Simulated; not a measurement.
Structures of equal composition on the (115) surface of silicon: 2 pairs of surface atoms bonded, C on one of 6 surface atoms, no caps; 2 pairs of surface atoms bonded, C on one of 6 atoms under the surface, no caps. The slabs share one bottom face, and each structure is named by its start. These are constructed structures in small cells; real faces may alloy, dewet or reconstruct in larger ones, and not all known structures of the face are among them. Slabs of about 16 Å, Fermi-Dirac smearing of 0.025 eV. Bottom of the slabs: built like the top, H on every dangling bond, free. Relaxed from the named starts with such symmetry as they have, on meshes of like density; energies extrapolated to zero smearing; no spin polarisation, which was not tried for the dangling bonds; no spin-orbit coupling, no U. Each slab's cell is a 2x1 cell with one C atom, so energies per 1x1 cell are half of those per C atom.

Method: PBE (plane waves to 420 eV, PAW).

Problem. Put the candidates in order of energy per 1x1 cell, lowest first, for PBE.

Solution. 2 pairs of surface atoms bonded, C on one of 6 surface atoms, no caps (0.000 eV, gap 0.77 eV on the mesh), 2 pairs of surface atoms bonded, C on one of 6 atoms under the surface, no caps (0.540 eV, gap 0.38 eV on the mesh)
